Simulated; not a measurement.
The reference is Bi2Se3 in the Bi2Te3 type structure (space group R-3m, No. 166; a = 4.082 Å, c = 27.664 Å (hexagonal axes)).

It is then changed as follows: the layers are restacked (one layer a cell, next layer not shifted, start P-3m1; a/√3 is a third of the long diagonal of a hexagonal layer's cell, and shifts in brackets are in units of the in-plane vectors) and relaxed.

Levels (PAW, earlier PAW set): PBEsol-D3(BJ) (420 eV, spin-orbit coupling left out); r2SCAN (500 eV, spin-orbit coupling left out); HSE06 (420 eV, scalar-relativistic without spin-orbit coupling).

One geometry, relaxed with PBEsol-D3(BJ), under each level:

```csv
level,band gap
PBEsol-D3(BJ),0.11 eV
r2SCAN,…
HSE06,0.60 eV
```

### Question
Give the withheld r2SCAN results.

### Answer

- r2SCAN, band gap: 0.47 eV

Single points use the geometry relaxed with PBEsol-D3(BJ). Spin-orbit coupling, missing from the scalar runs, can matter with Bi. Stability against distortions was not tested. The final runs are not spin-polarised. A zero or small gap of Bi2Se3 can be the functional's error rather than a property of the material.
